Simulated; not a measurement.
# HfN: biaxial strain +1.00 %, plane normal [001], relaxed out of plane

Consider HfN in the rock salt structure (space group Fm-3m, No. 225; a = 4.502 Å; relaxed with 0.1 eV smearing). Axes: x, y, z lie along the cube axes.

It is then changed as follows: biaxial strain +1.00 %, plane normal [001], relaxed out of plane (Cartesian); in-plane vectors clamped, the third vector and the atoms free.

All numbers come from PBEsol, no spin-orbit coupling. k-mesh 22×22×22 (Γ-centred); smearing 0.1 eV (Fermi–Dirac).

The volume per atom rises by 0.19 Å³ to 11.59 Å³ and the space group changes from Fm-3m (No. 225) to I4/mmm (No. 139). The shortest interatomic distance decreases by 0.008 Å to 2.243 Å and the energy rises by 4.8 meV/atom. The band gap stays zero and the out-of-plane strain comes out as -0.35 %. The ratio −ε⊥/ε∥ comes out as 0.35 and the mean in-plane stress (compression positive) comes out as -6.6 GPa.

Cost of the whole job for the changed cell (relaxation, final SCF and bands): around 100 core-seconds (rough).

Stability against distortions was not tested. All final runs are without spin polarisation. An odd electron count without spin: HfN.
